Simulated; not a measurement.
Given:

End structure of a constructed model of the (111)B surface of zinc-blende InP, P-terminated, P trimer, 2x2 (bottom of the slab: 3 H on 4 bottom sites):

```xyz
38
Lattice="8.4287 0.0000 0.0000 -4.2144 7.2995 0.0000 0.0000 0.0000 31.5000" Properties=species:S:1:pos:R:3 pbc="T T T"
In     2.0497     1.2498     9.9052
In     6.3760     1.2501     9.8980
In    -0.0018     4.8024     9.8980
In     4.2054     4.8715    10.5485
P     -0.0019     2.4343    10.9012
P      4.2129     2.3639    10.8671
P     -2.0479     6.1187    10.8671
P      2.0384     6.1226    10.8562
In     0.0000     2.4332    13.4565
In     4.2144     2.4332    13.4565
In    -2.1072     6.0829    13.4565
In     2.1072     6.0829    13.4565
P      0.0000     0.0000    14.3167
P      4.2144     0.0000    14.3167
P     -2.1072     3.6497    14.3167
P      2.1072     3.6497    14.3167
In    -0.0794    -0.0497    16.8870
In     4.2926    -0.0452    16.8905
In    -2.1098     3.6513    16.9370
In     2.1105     3.7434    16.8870
P      2.1056     1.2175    17.3580
P      6.3221     1.2208    17.8719
P     -0.0033     4.8637    17.8719
P      4.2183     4.8640    17.8786
In     2.1070     1.2167    19.8211
In     6.3210     1.0235    20.5114
In     0.1670     4.9633    20.5114
In     4.0464     4.9633    20.5160
P      0.1598     2.3409    21.0651
P      4.0536     2.3408    21.0661
P     -2.1076     6.2682    21.0661
P      2.1053     6.0840    21.7185
H      2.0982     1.2218     8.1673
H      6.3278     1.2446     8.1600
H     -0.0212     4.8469     8.1600
P      0.9636     1.8768    23.0981
P     -2.1077     7.1969    23.0986
P      3.2493     1.8766    23.0986
```

Slab: 38 atoms, 15.0 Å thick at the start with caps and adatoms; k 3x3x1, smearing 0.025 eV, dipole-corrected; single point; on the structure that PBE left under its start's symmetry; no spin, no spin-orbit, no U. It is one candidate, not shown to be the stable structure of the face.

Question: Give the highest filled level below the top vacuum level at the level the program with r2SCAN, at the PBE geometry.

Answer: 5.93 eV

Question: What gap of the slab on its k-mesh does r2SCAN, at the PBE geometry give?

Answer: 1.24 eV
